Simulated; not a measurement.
## Response to strain in SnO

Take SnO (space group P4/nmm, No. 129; a = 3.7685 Å, c = 4.5571 Å; layered, stacked along the Cartesian z axis; relaxed with 0.1 eV smearing) as the base. At this level the layers sit too close together and the bands overlap by about 0.5 eV, so the base is a semimetal, whereas real SnO is a semiconductor with a longer c axis. Axes: x, y, z lie along a, b, c of the conventional cell.

Strains are applied to the cell and any free atomic positions relax.

Calculations: PBEsol-D3(BJ), scalar-relativistic without spin-orbit coupling.

Candidates:
(a) tensor shear ε_xz = +0.67 %
(b) tensor shear ε_xz = +2.00 %
(c) tensor shear ε_xz = +1.67 %

Notes on the quantities. energy relative to the base: free energy F.

Task: Order them by energy relative to the base, lowest first, and say how the energy grows with the size of the shear.

Result: (a) tensor shear ε_xz = +0.67 % (+0.4 meV/atom), (c) tensor shear ε_xz = +1.67 % (+2.2 meV/atom), (b) tensor shear ε_xz = +2.00 % (+3.2 meV/atom). The energy grows roughly as the square of the shear, as expected for a small elastic strain about a relaxed cell.

Stability against distortions was not tested. All final runs are without spin polarisation.
